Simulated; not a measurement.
This concerns the energy of configuration A over configuration B. The value is E(A) − E(B).

Cell A: a slab of Al (fcc, Fm-3m) cut along (111), 92 atoms, hexagonal cell of 11.27 Å (109.9 Å²), symmetry P3m1 within 0.02 Å, 12.7 Å thick under 16 Å of vacuum, in-plane vectors held at the crystal's; planes from bottom to top: Al16 × 5 | C6H6, its two faces unlike (dipole correction applied); added, foreign or displaced atoms, above the top plane: C6H6 with no bond to the solid, its nearest contact C···Al 3.50 Å; spin state with PBE: run without spin, k-point mesh 4×4×1.
```
CELL_PARAMETERS angstrom
     11.26585     0.00000     0.00000
      5.63292     9.75651     0.00000
      0.00000     0.00000    28.44400
ATOMIC_POSITIONS crystal
  Al 0.91678 0.16661 0.27800
  Al 0.16661 0.16661 0.27800
  Al 0.41669 0.16651 0.27813
  Al 0.66680 0.16651 0.27813
  Al 0.91667 0.41666 0.27794
  Al 0.16651 0.41669 0.27813
  Al 0.41667 0.41667 0.27823
  Al 0.66680 0.41669 0.27813
  Al 0.91657 0.66671 0.27803
  Al 0.16651 0.66680 0.27813
  Al 0.41669 0.66680 0.27813
  Al 0.66671 0.66671 0.27803
  Al 0.91667 0.91667 0.27794
  Al 0.16661 0.91678 0.27800
  Al 0.41666 0.91667 0.27794
  Al 0.66671 0.91657 0.27803
  Al 0.00000 0.00000 0.36069
  Al 0.24999 0.00000 0.36069
  Al 0.49999 0.99979 0.36080
  Al 0.75022 0.99979 0.36080
  Al 0.00000 0.24999 0.36069
  Al 0.24985 0.24985 0.36083
  Al 0.50014 0.24972 0.36087
  Al 0.75031 0.24985 0.36083
  Al 0.99979 0.49999 0.36080
  Al 0.24972 0.50014 0.36087
  Al 0.50014 0.50014 0.36087
  Al 0.75022 0.49999 0.36080
  Al 0.99979 0.75022 0.36080
  Al 0.24985 0.75031 0.36083
  Al 0.49999 0.75022 0.36080
  Al 0.75000 0.75000 0.36081
  Al 0.08333 0.08333 0.44197
  Al 0.33332 0.08300 0.44212
  Al 0.58357 0.08286 0.44202
  Al 0.83368 0.08300 0.44212
  Al 0.08300 0.33332 0.44212
  Al 0.33309 0.33309 0.44181
  Al 0.58381 0.33309 0.44181
  Al 0.83368 0.33332 0.44212
  Al 0.08286 0.58357 0.44202
  Al 0.33309 0.58381 0.44181
  Al 0.58357 0.58357 0.44202
  Al 0.83327 0.58346 0.44224
  Al 0.08300 0.83368 0.44212
  Al 0.33332 0.83368 0.44212
  Al 0.58346 0.83327 0.44224
  Al 0.83327 0.83327 0.44224
  Al 0.91681 0.16660 0.52350
  Al 0.16660 0.16660 0.52350
  Al 0.41684 0.16625 0.52294
  Al 0.66692 0.16625 0.52294
  Al 0.91660 0.41680 0.52370
  Al 0.16625 0.41684 0.52294
  Al 0.41667 0.41667 0.52226
  Al 0.66692 0.41684 0.52294
  Al 0.91668 0.66666 0.52370
  Al 0.16625 0.66692 0.52294
  Al 0.41684 0.66692 0.52294
  Al 0.66666 0.66666 0.52370
  Al 0.91660 0.91660 0.52370
  Al 0.16660 0.91681 0.52350
  Al 0.41680 0.91660 0.52370
  Al 0.66666 0.91668 0.52370
  Al 0.99993 0.99993 0.60638
  Al 0.25014 0.99993 0.60638
  Al 0.49988 0.00048 0.60642
  Al 0.74964 0.00048 0.60642
  Al 0.99993 0.25014 0.60638
  Al 0.25007 0.25007 0.60538
  Al 0.49977 0.25046 0.60514
  Al 0.74986 0.25007 0.60538
  Al 0.00048 0.49988 0.60642
  Al 0.25046 0.49977 0.60514
  Al 0.49977 0.49977 0.60514
  Al 0.74964 0.49988 0.60642
  Al 0.00048 0.74964 0.60642
  Al 0.25007 0.74986 0.60538
  Al 0.49988 0.74964 0.60642
  Al 0.75000 0.75000 0.60642
  C  0.29257 0.54071 0.72489
  C  0.41672 0.54071 0.72489
  C  0.54071 0.41672 0.72489
  C  0.54071 0.29257 0.72489
  C  0.41672 0.29257 0.72489
  C  0.29257 0.41672 0.72489
  H  0.19572 0.63753 0.72478
  H  0.41675 0.63753 0.72478
  H  0.63753 0.41675 0.72478
  H  0.63753 0.19572 0.72478
  H  0.41675 0.19572 0.72478
  H  0.19572 0.41675 0.72478
```

Cell B: a slab of Al (fcc, Fm-3m) cut along (111), 92 atoms, hexagonal cell of 11.27 Å (109.9 Å²), symmetry P3m1 within 0.02 Å, 13.6 Å thick under 19 Å of vacuum, in-plane vectors held at the crystal's; planes from bottom to top: Al16 × 5 | C6H6, its two faces unlike (dipole correction applied); added, foreign or displaced atoms, above the top plane: C6H6 with no bond to the solid, its nearest contact C···Al 4.29 Å; spin state with PBE: run without spin, k-point mesh 4×4×1.
```yaml
crystal:
  lattice:
    - [11.26585, 0.00000, 0.00000]
    - [5.63292, 9.75651, 0.00000]
    - [0.00000, 0.00000, 32.08286]
  atoms:
    - { symbol: Al, position: [0.91667, 0.16667, 0.25760] }
    - { symbol: Al, position: [0.16667, 0.16667, 0.25760] }
    - { symbol: Al, position: [0.41667, 0.16667, 0.25760] }
    - { symbol: Al, position: [0.66666, 0.16667, 0.25760] }
    - { symbol: Al, position: [0.91666, 0.41667, 0.25759] }
    - { symbol: Al, position: [0.16667, 0.41667, 0.25760] }
    - { symbol: Al, position: [0.41667, 0.41667, 0.25761] }
    - { symbol: Al, position: [0.66666, 0.41667, 0.25760] }
    - { symbol: Al, position: [0.91667, 0.66667, 0.25759] }
    - { symbol: Al, position: [0.16667, 0.66666, 0.25760] }
    - { symbol: Al, position: [0.41667, 0.66666, 0.25760] }
    - { symbol: Al, position: [0.66667, 0.66667, 0.25759] }
    - { symbol: Al, position: [0.91666, 0.91666, 0.25759] }
    - { symbol: Al, position: [0.16667, 0.91667, 0.25760] }
    - { symbol: Al, position: [0.41667, 0.91666, 0.25759] }
    - { symbol: Al, position: [0.66667, 0.91667, 0.25759] }
    - { symbol: Al, position: [0.99999, 0.99999, 0.33094] }
    - { symbol: Al, position: [0.25002, 0.99999, 0.33094] }
    - { symbol: Al, position: [0.50000, 0.00001, 0.33093] }
    - { symbol: Al, position: [0.74999, 0.00001, 0.33093] }
    - { symbol: Al, position: [0.99999, 0.25002, 0.33094] }
    - { symbol: Al, position: [0.25002, 0.25002, 0.33095] }
    - { symbol: Al, position: [0.49999, 0.25001, 0.33096] }
    - { symbol: Al, position: [0.74997, 0.25002, 0.33095] }
    - { symbol: Al, position: [0.00001, 0.50000, 0.33093] }
    - { symbol: Al, position: [0.25001, 0.49999, 0.33096] }
    - { symbol: Al, position: [0.49999, 0.49999, 0.33096] }
    - { symbol: Al, position: [0.74999, 0.50000, 0.33093] }
    - { symbol: Al, position: [0.00001, 0.74999, 0.33093] }
    - { symbol: Al, position: [0.25002, 0.74997, 0.33095] }
    - { symbol: Al, position: [0.50000, 0.74999, 0.33093] }
    - { symbol: Al, position: [0.75000, 0.75000, 0.33092] }
    - { symbol: Al, position: [0.08333, 0.08333, 0.40314] }
    - { symbol: Al, position: [0.33337, 0.08336, 0.40317] }
    - { symbol: Al, position: [0.58331, 0.08338, 0.40318] }
    - { symbol: Al, position: [0.83328, 0.08336, 0.40317] }
    - { symbol: Al, position: [0.08336, 0.33337, 0.40317] }
    - { symbol: Al, position: [0.33336, 0.33336, 0.40322] }
    - { symbol: Al, position: [0.58328, 0.33336, 0.40322] }
    - { symbol: Al, position: [0.83328, 0.33337, 0.40317] }
    - { symbol: Al, position: [0.08338, 0.58331, 0.40318] }
    - { symbol: Al, position: [0.33336, 0.58328, 0.40322] }
    - { symbol: Al, position: [0.58331, 0.58331, 0.40318] }
    - { symbol: Al, position: [0.83333, 0.58333, 0.40314] }
    - { symbol: Al, position: [0.08336, 0.83328, 0.40317] }
    - { symbol: Al, position: [0.33337, 0.83328, 0.40317] }
    - { symbol: Al, position: [0.58333, 0.83333, 0.40314] }
    - { symbol: Al, position: [0.83333, 0.83333, 0.40314] }
    - { symbol: Al, position: [0.91657, 0.16672, 0.47538] }
    - { symbol: Al, position: [0.16672, 0.16672, 0.47538] }
    - { symbol: Al, position: [0.41671, 0.16678, 0.47549] }
    - { symbol: Al, position: [0.66651, 0.16678, 0.47549] }
    - { symbol: Al, position: [0.91665, 0.41669, 0.47538] }
    - { symbol: Al, position: [0.16678, 0.41671, 0.47549] }
    - { symbol: Al, position: [0.41667, 0.41667, 0.47562] }
    - { symbol: Al, position: [0.66651, 0.41671, 0.47549] }
    - { symbol: Al, position: [0.91672, 0.66664, 0.47538] }
    - { symbol: Al, position: [0.16678, 0.66651, 0.47549] }
    - { symbol: Al, position: [0.41671, 0.66651, 0.47549] }
    - { symbol: Al, position: [0.66664, 0.66664, 0.47538] }
    - { symbol: Al, position: [0.91665, 0.91665, 0.47538] }
    - { symbol: Al, position: [0.16672, 0.91657, 0.47538] }
    - { symbol: Al, position: [0.41669, 0.91665, 0.47538] }
    - { symbol: Al, position: [0.66664, 0.91672, 0.47538] }
    - { symbol: Al, position: [0.99999, 0.99999, 0.54870] }
    - { symbol: Al, position: [0.25002, 0.99999, 0.54870] }
    - { symbol: Al, position: [0.49999, 0.00007, 0.54878] }
    - { symbol: Al, position: [0.74994, 0.00007, 0.54878] }
    - { symbol: Al, position: [0.99999, 0.25002, 0.54870] }
    - { symbol: Al, position: [0.25006, 0.25006, 0.54889] }
    - { symbol: Al, position: [0.49994, 0.25012, 0.54926] }
    - { symbol: Al, position: [0.74987, 0.25006, 0.54889] }
    - { symbol: Al, position: [0.00007, 0.49999, 0.54878] }
    - { symbol: Al, position: [0.25012, 0.49994, 0.54926] }
    - { symbol: Al, position: [0.49994, 0.49994, 0.54926] }
    - { symbol: Al, position: [0.74994, 0.49999, 0.54878] }
    - { symbol: Al, position: [0.00007, 0.74994, 0.54878] }
    - { symbol: Al, position: [0.25006, 0.74987, 0.54889] }
    - { symbol: Al, position: [0.49999, 0.74994, 0.54878] }
    - { symbol: Al, position: [0.75000, 0.75000, 0.54868] }
    - { symbol: C, position: [0.29271, 0.54062, 0.68060] }
    - { symbol: C, position: [0.41667, 0.54062, 0.68060] }
    - { symbol: C, position: [0.54062, 0.41667, 0.68060] }
    - { symbol: C, position: [0.54062, 0.29271, 0.68060] }
    - { symbol: C, position: [0.41667, 0.29271, 0.68060] }
    - { symbol: C, position: [0.29271, 0.41667, 0.68060] }
    - { symbol: H, position: [0.19599, 0.63734, 0.68077] }
    - { symbol: H, position: [0.41667, 0.63734, 0.68077] }
    - { symbol: H, position: [0.63734, 0.41667, 0.68077] }
    - { symbol: H, position: [0.63734, 0.19599, 0.68077] }
    - { symbol: H, position: [0.41667, 0.19599, 0.68077] }
    - { symbol: H, position: [0.19599, 0.41667, 0.68077] }
```

All numbers come from an electronic-structure code, plane waves with PAW, the program's default PAW set, cutoff 420 eV, 500 eV for r2SCAN. The structures were relaxed with PBE+D3(BJ) within the held lattices; other levels are single points on them. Neutral cells; Fermi-Dirac smearing of at most 0.10 eV in the solids, energies taken to zero width. The lattices are those relaxed with PBE+D3(BJ), so at other levels the solids can be strained, which adds to the spread. Larger cells are relaxed from a start prepared with the learned potential CHGNet, on a coarser mesh till forces fall under 0.03 eV/Å, which some starts already meet. A dispersion term (D3(BJ), or D4 for r2SCAN) was computed beside these levels and is taken off wherever the name lacks it. No zero-point or thermal terms. Both cells hold benzene flat over the same hollow site in the same orientation, and differ mainly in its height. The pull on a molecule this far out is weak enough for the force threshold to stop a relaxation early, so B is best read as the molecule held farther from the surface, not as a second minimum. No correction for cell size. Cell A has symmetry P3m1 within 0.02 Å and got no random move, so less symmetric positions, which may lie lower, weren't tried. Cell B has symmetry P3m1 within 0.02 Å and got no random move, so less symmetric positions, which may lie lower, weren't tried.

Levels: PBE, PBE+D3(BJ), LDA, PBEsol, r2SCAN, r2SCAN+D4.

Problem. Do the levels agree on which is lower?

Solution. B: PBE (0.13); A: PBE+D3(BJ) (-0.17), LDA (-0.19), r2SCAN+D4 (-0.09); too close to call: PBEsol (-0.04), r2SCAN (0.02) (values in eV; within 0.05 eV of zero counts as too close to call). The levels shown span 0.32 eV, from LDA (-0.19) to PBE (0.13). They disagree on the sign.
